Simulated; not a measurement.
Response to strain in Zr

Base system: Zr in the hcp (Mg type) structure (space group P6_3/mmc, No. 194; a = 3.230 Å, c = 5.179 Å; relaxed with 0.1 eV smearing). Axes: x lies along a and z along c of the hexagonal cell.

Strains are applied to the cell and any free atomic positions relax; under biaxial strain the out-of-plane vector relaxes too.

Levels (PAW): PBE (420 eV, no spin-orbit coupling); r2SCAN (500 eV, no spin-orbit coupling); PBE+SOC (420 eV, with spin-orbit coupling).

Pressures by level, all at the geometries relaxed with PBE:

```json
[
 {"case": "base", "PBE": "0.0 GPa", "r2SCAN": "0.4 GPa", "PBE+SOC": "0.0 GPa"},
 {"case": "biaxial strain −3.31 %, plane normal [001], relaxed out of plane", "PBE": "3.2 GPa", "r2SCAN": "___", "PBE+SOC": "3.2 GPa"},
 {"case": "biaxial strain +0.29 %, plane normal [001], relaxed out of plane", "PBE": "-0.3 GPa", "r2SCAN": "___", "PBE+SOC": "-0.3 GPa"},
 {"case": "isotropic strain −0.35 %", "PBE": "1.0 GPa", "r2SCAN": "___", "PBE+SOC": "1.0 GPa"},
 {"case": "strain tensor (xx, yy, zz, yz, xz, xy) = (−0.58, +2.83, +1.36, −0.21, −0.86, −0.03) %", "PBE": "-3.2 GPa", "r2SCAN": "___", "PBE+SOC": "-3.2 GPa"}
]
```

Question: Some entries are withheld; estimate them.

Answer: 
- biaxial strain −3.31 %, plane normal [001], relaxed out of plane, r2SCAN: 3.8 GPa
- biaxial strain +0.29 %, plane normal [001], relaxed out of plane, r2SCAN: 0.1 GPa
- isotropic strain −0.35 %, r2SCAN: 1.4 GPa
- strain tensor (xx, yy, zz, yz, xz, xy) = (−0.58, +2.83, +1.36, −0.21, −0.86, −0.03) %, r2SCAN: -2.8 GPa

Single points use the geometry relaxed with PBE. Their cutoffs differ, which shifts pressures a little. Differences between runs with and without spin-orbit coupling are approximate. Stability against distortions was not tested. The runs without spin-orbit coupling are not spin-polarised.
